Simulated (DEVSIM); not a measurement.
System: Co/Ta2O5/n-Si capacitor, at 250 K.

Layer 1 from the left is Ta2O5, thickness (nm) 13.0. Layer 2 from the left is Si, thickness (nm) 660, Nd (cm⁻³) 7.5e17.

Metal gate on the left, work function 5 eV. Fixed charge at the semiconductor interface -5.6e11 cm⁻² (in units of +e); interface traps 9.8e10 cm⁻² eV⁻¹, uniform in energy, neutral level at 0.5 of the gap above the valence band.

Constants are typed, rounded textbook-type inputs, not results; the design itself was drawn at random and stands for no fabricated device. Values at 300 K; Nc and Nv go as T^1.5, mobilities as T to minus their exponent, the gap by Varshni's rule with the affinity fixed.

Ta2O5: gap (eV) 4.4, affinity (eV) 3.3, permittivity 24. Si: gap (eV) 1.124, affinity (eV) 4.05, permittivity 11.7, Nc (cm⁻³) 2.86e19, Nv (cm⁻³) 3.1e19, Varshni α (eV/K) 0.000473, Varshni β (K) 636.

Model (solved in DEVSIM): 1D Poisson equation in equilibrium, Boltzmann statistics, complete ionisation; no quantum confinement or tunnelling. Metal contacts follow the ideal Schottky-Mott rule: no Fermi-level pinning, no interface dipoles.

Problem. What does the simulation give for the threshold voltage (band bending 2φF), the flat-band voltage, the minimum of the low-frequency capacitance?

Solution. threshold voltage (band bending 2φF) -0.36 V; flat-band voltage 0.94 V; minimum of the low-frequency capacitance 0.246 μF/cm².
